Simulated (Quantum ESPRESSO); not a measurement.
**Worked example: self-consistent single point of ZrSc (P-6m2, 2 atoms in the cell) in Quantum ESPRESSO**

Level of theory: LDA (PW92), PseudoDojo standard norm-conserving (LDA) pseudopotentials (plane waves; Quantum ESPRESSO).

Input as run:

```fortran
&control
 calculation = 'scf'
 outdir = './tmp/'
 pseudo_dir = './'
 tprnfor = .true.
 tstress = .true.
/
&system
 ibrav = 0
 nat = 2
 ntyp = 2
 ecutwfc = 80
 occupations = 'smearing'
 smearing = 'fermi-dirac'
 degauss = 0.0073499
/
&electrons
 conv_thr = 1.0d-10
 mixing_beta = 0.3
/
ATOMIC_SPECIES
Zr    91.2240  Zr.upf
Sc    44.9559  Sc.upf
ATOMIC_POSITIONS angstrom
Zr    1.649631874    0.952415406    0.000000000
Sc    0.000000000    0.000000000    2.590392500
K_POINTS automatic
8 8 5  0 0 0
CELL_PARAMETERS angstrom
   3.299263747     0.000000000     0.000000000
  -1.649631874     2.857246219     0.000000000
   0.000000000     0.000000000     5.180785000
```

Log, with long lists cut:

```
     Message from routine setup:
     using ibrav=0 with symmetry is DISCOURAGED, use correct ibrav instead
     G-vector sticks info
     --------------------
     sticks:   dense  smooth     PW     G-vecs:    dense   smooth      PW
     Sum         847     847    253                31801    31801    4999

     bravais-lattice index     =            0
     lattice parameter (alat)  =       6.2347  a.u.
     unit-cell volume          =     329.5770 (a.u.)^3
     number of atoms/cell      =            2
     number of atomic types    =            2
     number of electrons       =        23.00
     number of Kohn-Sham states=           16
     kinetic-energy cutoff     =      80.0000  Ry
     charge density cutoff     =     320.0000  Ry
     scf convergence threshold =      1.0E-10
     mixing beta               =       0.3000
     number of iterations used =            8  plain     mixing
     Exchange-correlation= SLA  PW   NOGX NOGC
                           (   1   4   0   0   0   0   0)

     crystal axes: (cart. coord. in units of alat)
               a(1) = (   1.000000   0.000000   0.000000 )
               a(2) = (  -0.500000   0.866025   0.000000 )
               a(3) = (   0.000000   0.000000   1.570285 )

     reciprocal axes: (cart. coord. in units 2 pi/alat)
               b(1) = (  1.000000  0.577350 -0.000000 )
               b(2) = (  0.000000  1.154701  0.000000 )
               b(3) = (  0.000000 -0.000000  0.636827 )

     ./Zr.upf
     Pseudo is Norm-conserving + core correction, Zval = 12.0
     Using radial grid of 1584 points,  6 beta functions with:

     ./Sc.upf
     Pseudo is Norm-conserving + core correction, Zval = 11.0
     Using radial grid of 1622 points,  6 beta functions with:

     atomic species   valence    mass     pseudopotential
     Zr               12.00    91.22400     Zr( 1.00)
     Sc               11.00    44.95590     Sc( 1.00)

     12 Sym. Ops. (no inversion) found

   Cartesian axes

     site n.     atom                  positions (alat units)
         1        Zr     tau(   1) = (   0.5000000   0.2886751   0.0000000  )
         2        Sc     tau(   2) = (   0.0000000   0.0000000   0.7851426  )

     number of k points=    30  Fermi-Dirac smearing, width (Ry)=  0.0073
                       cart. coord. in units 2pi/alat
        k(    1) = (   0.0000000   0.0000000   0.0000000), wk =   0.0062500
        k(    2) = (   0.0000000   0.0000000   0.1273654), wk =   0.0125000
        k(    3) = (   0.0000000   0.0000000   0.2547308), wk =   0.0125000
   [... 27 lines left out ...]

     Dense  grid:    31801 G-vectors     FFT dimensions: (  36,  36,  60)

     Initial potential from superposition of free atoms

     starting charge      22.9957, renormalised to      23.0000

     Self-consistent Calculation

     iteration #  1     ecut=    80.00 Ry     beta= 0.30
     Davidson diagonalization with overlap
     ethr =  1.00E-02,  avg # of iterations =  2.7

     Threshold (ethr) on eigenvalues was too large:
     Diagonalizing with lowered threshold

     Davidson diagonalization with overlap
     ethr =  1.33E-04,  avg # of iterations =  4.5

     total energy              =    -198.08656057 Ry
     estimated scf accuracy    <       0.04144944 Ry

     iteration #  2     ecut=    80.00 Ry     beta= 0.30
     Davidson diagonalization with overlap
     ethr =  1.80E-04,  avg # of iterations =  2.0

     total energy              =    -198.08676229 Ry
     estimated scf accuracy    <       0.03811747 Ry

     iteration #  3     ecut=    80.00 Ry     beta= 0.30
     Davidson diagonalization with overlap
     ethr =  1.66E-04,  avg # of iterations =  1.0

     total energy              =    -198.08935109 Ry
     estimated scf accuracy    <       0.00691141 Ry

   [... 9 blocks of this kind left out ...]

     iteration # 13     ecut=    80.00 Ry     beta= 0.30
     Davidson diagonalization with overlap
     ethr =  3.24E-12,  avg # of iterations =  1.1

     total energy              =    -198.09049719 Ry
     estimated scf accuracy    <          2.3E-10 Ry

     iteration # 14     ecut=    80.00 Ry     beta= 0.30
     Davidson diagonalization with overlap
     ethr =  1.01E-12,  avg # of iterations =  3.8

     End of self-consistent calculation

          k = 0.0000 0.0000 0.0000 (  3993 PWs)   bands (ev):

   -37.8423 -37.6096 -16.8463 -16.5884 -16.5884 -15.6524 -15.3662 -15.3662
     5.7470   8.7349  11.9850  12.1813  12.1813  12.5662  12.8984  12.8984

          k = 0.0000 0.0000 0.1274 (  3970 PWs)   bands (ev):

   -37.8385 -37.6136 -16.8181 -16.5879 -16.5879 -15.6861 -15.3669 -15.3669
     6.0374   8.5762  11.5851  12.0666  12.0667  12.3914  12.7036  12.7036

   [... 28 blocks of this kind left out ...]

     the Fermi energy is    10.9857 ev

!    total energy              =    -198.09049719 Ry
     estimated scf accuracy    <          5.3E-11 Ry
     smearing contrib. (-TS)   =      -0.00732494 Ry
     internal energy E=F+TS    =    -198.08317225 Ry

     The total energy is F=E-TS. E is the sum of the following terms:
     one-electron contribution =     -57.96496907 Ry
     hartree contribution      =      35.18020522 Ry
     xc contribution           =     -35.88266818 Ry
     ewald contribution        =    -139.41574021 Ry

     convergence has been achieved in  14 iterations

     Forces acting on atoms (cartesian axes, Ry/au):

     atom    1 type  1   force =     0.00000000    0.00000000    0.00000000
     atom    2 type  2   force =     0.00000000    0.00000000    0.00000000

     Total force =     0.000000     Total SCF correction =     0.000000

          total   stress  (Ry/bohr**3)                   (kbar)     P=      -71.86
  -0.00049732  -0.00000000   0.00000000          -73.16       -0.00        0.00
  -0.00000000  -0.00049732   0.00000000           -0.00      -73.16        0.00
   0.00000000   0.00000000  -0.00047084            0.00        0.00      -69.26

   JOB DONE.
```

The run converged in 14 iterations.

The starting cell comes from a database of computed structures (which also holds hypothetical and non-ambient phases and stackings), without a prior relaxation at this level. Its lattice was rescaled by up to half a per cent. With a pressure of about -7 GPa the cell is away from its equilibrium volume at this level.
